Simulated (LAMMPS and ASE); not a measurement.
Interatomic potentials scored against PBE on 6 thermal frames of a melt or glass made from Ga (alpha), 32 atoms, from CHGNet MD at 380 K and 0 GPa (started from the melt; by its diffusion the run was liquid).

Reference: DFT, PBE, plane waves, the unnamed code's default PAW set, run with the unnamed code at one k-point, whose own sampling error enters the misses (most for metals); rms force 0.53 eV/Å, static pressure 0.6 GPa, which carries the basis error of a finite cutoff. Potentials ran in LAMMPS and ASE. The frames were drawn by MD with CHGNet 0.3.0, so they lie where that potential goes, which can favour it. The MPtrj networks were trained on PBE and PBE+U, and their training set holds relaxations of crystals, many of these compositions among them. Potentials trained on another functional, or fitted to measurement, also carry the gap between that and the reference.

- CHGNet r2SCAN: CHGNet transfer-learned on r2SCAN data
- bond-order GaAs.bop.table: classical MD, LAMMPS pair style bop, file GaAs.bop.table (outside the ground it was made for)
- SevenNet-l3i5: SevenNet-l3i5, trained on MPtrj
- GaN.sw: classical MD, LAMMPS pair style sw, file GaN.sw (outside the ground it was made for)
- CHGNet 0.3.0: CHGNet 0.3.0, trained on MPtrj (PBE and PBE+U)
- GaN.tersoff: classical MD, LAMMPS pair style tersoff, file GaN.tersoff (outside the ground it was made for)
- SevenNet-0: SevenNet-0, trained on MPtrj
- fitted Lennard-Jones: Lennard-Jones 12-6 pair potential, with sigma and epsilon fitted to these very forces

Q: Which of these can stand in for the reference forces here, and which do worse than predicting no force at all?

A: Best of all: SevenNet-0, 34 % of the rms force. Best of those that run as cheap classical or fitted potentials: fitted Lennard-Jones, 42 %. Within 20 %: none. Worse than zero force: CHGNet r2SCAN, bond-order GaAs.bop.table, GaN.sw, GaN.tersoff. All, as per cent of the rms force: SevenNet-0 34, SevenNet-l3i5 35, fitted Lennard-Jones 42, CHGNet 0.3.0 66, CHGNet r2SCAN 103, bond-order GaAs.bop.table 118, GaN.sw 187, GaN.tersoff 400.
